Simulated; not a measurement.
Consider MoP (space group P-6m2, No. 187; a = 3.242 Å, c = 3.194 Å; relaxed with 0.1 eV smearing). Axes: x lies along a and z along c of the hexagonal cell.

Level of theory: PBE/PAW, no spin-orbit coupling.

It is then changed as follows: uniaxial stress, 5 GPa tension along x; all other stress components relax to zero.

### Question
Estimate the effect on the secant Young's modulus along x.

### Answer
The secant Young's modulus along x is 260 GPa.

### Question
What happens to the mean lateral Poisson ratio?

### Answer
The mean lateral Poisson ratio is 0.24.

### Question
What happens to the energy relative to the base?

### Answer
The energy rises by 4.5 meV/atom.

Load acts through the strain it causes; cell and atoms are relaxed under it. Beyond what the load breaks, stability against distortions was not tested. All final runs are without spin polarisation. An odd electron count without spin: MoP.
